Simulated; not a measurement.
Surface energy of the (001) surface of TaP in its 1x1 cell (cut with top plane Ta, bottom plane P), outermost plane spacing 0.95 Å in the ideal cut, worked from total energies, which count from the potentials' own zero.

These are PBE (plane waves to 420 eV, PAW) values and carry that method's errors.

Set-up: 8 atoms, P4Ta4, 9.5 Å thick at the start (thin: gaps and levels are the slab's own); mesh 11x11x1; 0.1 eV smearing; dipole correction on; all atoms relaxed; symmetry of the start imposed; no spin, no spin-orbit, no U.

```
quantity                                                value
---------------------------------------------  --------------
slab, P4Ta4                                    -42756.0026 eV
bulk cell, P2Ta2, on the slab's in-plane mesh  -21379.7055 eV
area of one face                                    11.135 Å²
```

### Question
What surface energy follows, as the mean over the slab's two faces?

### Answer
the slab holds N = 2 bulk cells, so E(slab) − N·E(bulk) = 3.408 eV. Divided by 2A = 22.27 Å² this is 153.1 meV/Å², and with 1 eV/Å² = 16.02 J/m², γ = 2.45 J/m².
